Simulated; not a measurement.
The structure below was relaxed with r2SCAN, no spin-orbit coupling, earlier PAW set.

```
V
1.0
    4.43660     0.00000     0.00000
   -2.21830     3.84221     0.00000
    0.00000     0.00000     2.37078
V
3
Cartesian
  0.00000   0.00000   0.00000
  0.00000   2.56147   1.18539
  2.21830   1.28074   1.18539
```

### Question
Find the space group and the Wyckoff positions.

### Answer
Space group P6/mmm (No. 191); a = 4.437 Å, b = 4.437 Å, c = 2.371 Å, α = 90.00°, β = 90.00°, γ = 120.00°

| atom | site | symmetry | x | y | z |
|---|---|---|---|---|---|
| V | 1a | 6/mmm | 0.0000 | 0.0000 | 0.0000 |
| V | 2d | -6m2 | 0.3333 | 0.6667 | 0.5000 |

### Question
Describe the coordination.

### Answer
The crystal has 3 atoms in its conventional cell. Cell: a = 4.437 Å, b = 4.437 Å, c = 2.371 Å, α = 90.00°, β = 90.00°, γ = 120.00°. V1 is coordinated by 2 V at 2.371 Å and 12 V at 2.822 Å. V2 has 17 V at 2.371–3.490 Å. (Neighbours: up to the widest gap in distance over summed covalent radii, below 1.35, at either atom.)

No phonon test of stability was made. Seeded moments were not kept for Ti → V. All final runs are without spin polarisation. The cell was made from Ti by this change: Ti → V; the result is a hypothetical phase, not in the database extracts checked.
